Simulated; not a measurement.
Start of a relaxation of PbZrO3/KTaO3 cubic perovskite (001) superlattice K4Pb4Ta3Zr5O24 on PbZrO3, with like interfaces (PbZrO3 held in this type, which need not be the stable form; untilted and non-polar, as the cell's symmetry holds it, where a distortion can lie lower):

```
CELL_PARAMETERS angstrom
      4.18638     0.00000     0.00000
      0.00000     4.18638     0.00000
      0.00000     0.00000    32.48279
ATOMIC_POSITIONS crystal
  Pb 0.00000 0.00000 0.06444
  O  0.50000 0.50000 0.06444
  Zr 0.50000 0.50000 0.12888
  O  0.50000 0.00000 0.12888
  O  0.00000 0.50000 0.12888
  Pb 0.00000 0.00000 0.19332
  O  0.50000 0.50000 0.19332
  Zr 0.50000 0.50000 0.25776
  O  0.50000 0.00000 0.25776
  O  0.00000 0.50000 0.25776
  Pb 0.00000 0.00000 0.32220
  O  0.50000 0.50000 0.32220
  Zr 0.50000 0.50000 0.38664
  O  0.50000 0.00000 0.38664
  O  0.00000 0.50000 0.38664
  Pb 0.00000 0.00000 0.45108
  O  0.50000 0.50000 0.45108
  Zr 0.50000 0.50000 0.51552
  O  0.50000 0.00000 0.51552
  O  0.00000 0.50000 0.51552
  K  0.00000 0.00000 0.57774
  O  0.50000 0.50000 0.57774
  Ta 0.50000 0.50000 0.63775
  O  0.50000 0.00000 0.63775
  O  0.00000 0.50000 0.63775
  K  0.00000 0.00000 0.69775
  O  0.50000 0.50000 0.69775
  Ta 0.50000 0.50000 0.75776
  O  0.50000 0.00000 0.75776
  O  0.00000 0.50000 0.75776
  K  0.00000 0.00000 0.81777
  O  0.50000 0.50000 0.81777
  Ta 0.50000 0.50000 0.87777
  O  0.50000 0.00000 0.87777
  O  0.00000 0.50000 0.87777
  K  0.00000 0.00000 0.93778
  O  0.50000 0.50000 0.93778
  Zr 0.50000 0.50000 0.00000
  O  0.50000 0.00000 0.00000
  O  0.00000 0.50000 0.00000
```

These are PBE (plane waves to 420 eV, PAW) values and carry that method's errors. Scalar-relativistic, without spin–orbit coupling; the runs are not spin-polarised. Its k-point mesh 9×9×1, Fermi–Dirac width 0.05 eV.

Held fixed: cell quantities a, b, angles; free forces relaxed under 0.02 eV/Å.

Task: What does it relax into, and how much energy is released?

Result: The energy falls by 0.731 eV, and the end has space group P4/mmm, which the start had and the run cannot lower.

```
CELL_PARAMETERS angstrom
      4.18638     0.00000     0.00000
      0.00000     4.18638     0.00000
      0.00000     0.00000    32.96454
ATOMIC_POSITIONS crystal
  Pb 0.00000 0.00000 0.05754
  O  0.50000 0.50000 0.06673
  Zr 0.50000 0.50000 0.12945
  O  0.50000 0.00000 0.13466
  O  0.00000 0.50000 0.13466
  Pb 0.00000 0.00000 0.18811
  O  0.50000 0.50000 0.19425
  Zr 0.50000 0.50000 0.25776
  O  0.50000 0.00000 0.25776
  O  0.00000 0.50000 0.25776
  Pb 0.00000 0.00000 0.32741
  O  0.50000 0.50000 0.32127
  Zr 0.50000 0.50000 0.38607
  O  0.50000 0.00000 0.38086
  O  0.00000 0.50000 0.38086
  Pb 0.00000 0.00000 0.45798
  O  0.50000 0.50000 0.44879
  Zr 0.50000 0.50000 0.51358
  O  0.50000 0.00000 0.50855
  O  0.00000 0.50000 0.50855
  K  0.00000 0.00000 0.57791
  O  0.50000 0.50000 0.57742
  Ta 0.50000 0.50000 0.63665
  O  0.50000 0.00000 0.63723
  O  0.00000 0.50000 0.63723
  K  0.00000 0.00000 0.69751
  O  0.50000 0.50000 0.69767
  Ta 0.50000 0.50000 0.75776
  O  0.50000 0.00000 0.75776
  O  0.00000 0.50000 0.75776
  K  0.00000 0.00000 0.81801
  O  0.50000 0.50000 0.81785
  Ta 0.50000 0.50000 0.87887
  O  0.50000 0.00000 0.87829
  O  0.00000 0.50000 0.87829
  K  0.00000 0.00000 0.93761
  O  0.50000 0.50000 0.93810
  Zr 0.50000 0.50000 0.00194
  O  0.50000 0.00000 0.00697
  O  0.00000 0.50000 0.00697
```
